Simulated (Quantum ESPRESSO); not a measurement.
Output of a Quantum ESPRESSO run (abridged):

```
     Message from routine setup:
     using ibrav=0 with symmetry is DISCOURAGED, use correct ibrav instead
     G-vector sticks info
     --------------------
     sticks:   dense  smooth     PW     G-vecs:    dense   smooth      PW
     Sum        2191    1093    395                43631    15413    3315

     bravais-lattice index     =            0
     lattice parameter (alat)  =       9.7810  a.u.
     unit-cell volume          =     451.1915 (a.u.)^3
     number of atoms/cell      =            4
     number of atomic types    =            2
     number of electrons       =        22.00
     number of Kohn-Sham states=           15
     kinetic-energy cutoff     =      40.0000  Ry
     charge density cutoff     =     320.0000  Ry
     scf convergence threshold =      1.0E-09
     mixing beta               =       0.7000
     number of iterations used =            8  plain     mixing
     Exchange-correlation= SLA  PW   PSX  PSC
                           (   1   4  10   8   0   0   0)

     crystal axes: (cart. coord. in units of alat)
               a(1) = (  -0.377591   0.377591   0.845488 )
               a(2) = (   0.377591  -0.377591   0.845488 )
               a(3) = (   0.377591   0.377591  -0.845488 )

     reciprocal axes: (cart. coord. in units 2 pi/alat)
               b(1) = (  0.000000  1.324186  0.591374 )
               b(2) = (  1.324186  0.000000  0.591374 )
               b(3) = (  1.324186  1.324186  0.000000 )

     ./al_pbesol_v1.uspp.F.UPF
     Pseudo is Ultrasoft + core correction, Zval =  3.0
     Using radial grid of  893 points,  3 beta functions with:
     Q(r) pseudized with  8 coefficients,  rinner =    0.900   0.900   0.900
                                                       0.900   0.900

     ./nb_pbesol_v1.uspp.F.UPF
     Pseudo is Ultrasoft + core correction, Zval = 13.0
     Using radial grid of  887 points,  6 beta functions with:
     Q(r) pseudized with  6 coefficients,  rinner =    1.000   1.000   1.000
                                                       1.000   1.000

     atomic species   valence    mass     pseudopotential
     Al                3.00    26.98150     Al( 1.00)
     Nb               13.00    92.90640     Nb( 1.00)

     16 Sym. Ops., with inversion, found

   Cartesian axes

     site n.     atom                  positions (alat units)
         1        Al     tau(   1) = (   0.0000000   0.0000000   0.8454885  )
         2        Al     tau(   2) = (   0.0000000   0.3775905   0.4227442  )
         3        Al     tau(   3) = (   0.3775905   0.0000000   0.4227442  )
         4        Nb     tau(   4) = (   0.0000000   0.0000000   0.0000000  )

     number of k points=   163  Fermi-Dirac smearing, width (Ry)=  0.0100

     Number of k-points >= 100: set verbosity='high' to print them.

     Dense  grid:    43631 G-vectors     FFT dimensions: (  60,  60,  60)

     Smooth grid:    15413 G-vectors     FFT dimensions: (  40,  40,  40)

     Initial potential from superposition of free atoms

     starting charge      21.9905, renormalised to      22.0000

     Self-consistent Calculation

     iteration #  1     ecut=    40.00 Ry     beta= 0.70
     Davidson diagonalization with overlap
     ethr =  1.00E-02,  avg # of iterations =  2.7

     Threshold (ethr) on eigenvalues was too large:
     Diagonalizing with lowered threshold

     Davidson diagonalization with overlap
     ethr =  9.67E-04,  avg # of iterations =  1.5

     total energy              =    -137.93166252 Ry
     estimated scf accuracy    <       0.23045463 Ry

     iteration #  2     ecut=    40.00 Ry     beta= 0.70
     Davidson diagonalization with overlap
     ethr =  1.05E-03,  avg # of iterations =  4.5

     total energy              =    -137.86591412 Ry
     estimated scf accuracy    <       0.93156651 Ry

     iteration #  3     ecut=    40.00 Ry     beta= 0.70
     Davidson diagonalization with overlap
     ethr =  1.05E-03,  avg # of iterations =  3.9

     total energy              =    -138.03623504 Ry
     estimated scf accuracy    <       0.01179523 Ry

   [... 4 blocks of this kind left out ...]

     iteration #  8     ecut=    40.00 Ry     beta= 0.70
     Davidson diagonalization with overlap
     ethr =  2.18E-10,  avg # of iterations =  4.4

     total energy              =    -138.03797042 Ry
     estimated scf accuracy    <       0.00000009 Ry

     iteration #  9     ecut=    40.00 Ry     beta= 0.70
     Davidson diagonalization with overlap
     ethr =  2.18E-10,  avg # of iterations =  2.8

     End of self-consistent calculation

     Number of k-points >= 100: set verbosity='high' to print the bands.

     the Fermi energy is    10.6339 ev

!    total energy              =    -138.03797043 Ry
     estimated scf accuracy    <          3.0E-10 Ry
     smearing contrib. (-TS)   =      -0.00323008 Ry
     internal energy E=F+TS    =    -138.03474035 Ry

     The total energy is F=E-TS. E is the sum of the following terms:
     one-electron contribution =     -42.33823070 Ry
     hartree contribution      =      29.78576824 Ry
     xc contribution           =     -31.09375158 Ry
     ewald contribution        =     -94.38852632 Ry

     convergence has been achieved in   9 iterations

     Forces acting on atoms (cartesian axes, Ry/au):

     atom    1 type  1   force =    -0.00000000   -0.00000000    0.00000000
   [... zero for the other atoms too ...]

     Total force =     0.000000     Total SCF correction =     0.000000

          total   stress  (Ry/bohr**3)                   (kbar)     P=      -77.58
  -0.00054417   0.00000000   0.00000000          -80.05        0.00        0.00
   0.00000000  -0.00054417  -0.00000000            0.00      -80.05       -0.00
   0.00000000   0.00000000  -0.00049385            0.00        0.00      -72.65

   JOB DONE.
```

Problem. What input produced this log?

Solution. Other spellings and defaults could give the same log, and not every line can be read from it. The input that was run (DFT, PBEsol, plane waves, GBRV 1.5 ultrasoft (PBESOL) pseudopotentials):

```fortran
&CONTROL
   calculation = 'scf'
   prefix = 'pwscf'
   outdir = './out'
   pseudo_dir = './'
   tprnfor = .true.
   tstress = .true.
/
&SYSTEM
   ibrav = 0
   nat = 4
   ntyp = 2
   ecutwfc = 40
   ecutrho = 320
   occupations = 'smearing'
   smearing = 'fd'
   degauss = 0.0099958
/
&ELECTRONS
   conv_thr = 1.0d-9
/
ATOMIC_SPECIES
Al    26.9815  al_pbesol_v1.uspp.F.UPF
Nb    92.9064  nb_pbesol_v1.uspp.F.UPF
ATOMIC_POSITIONS {bohr}
Al    0.00000000    0.00000000    8.26973065
Al    0.00000000    3.69321649    4.13486532
Al    3.69321649    0.00000000    4.13486532
Nb    0.00000000    0.00000000    0.00000000
K_POINTS {automatic}
12 12 12  0 0 0
CELL_PARAMETERS {angstrom}
  -1.95436600     1.95436600     4.37615300
   1.95436600    -1.95436600     4.37615300
   1.95436600     1.95436600    -4.37615300
```

The starting cell comes from a database of computed structures (which also holds hypothetical and non-ambient phases and stackings), without a prior relaxation at this level. Its lattice was rescaled by a random factor within 2.5 % of one. Spin polarisation is off. With a pressure of about -8 GPa the cell is away from its equilibrium volume at this level.
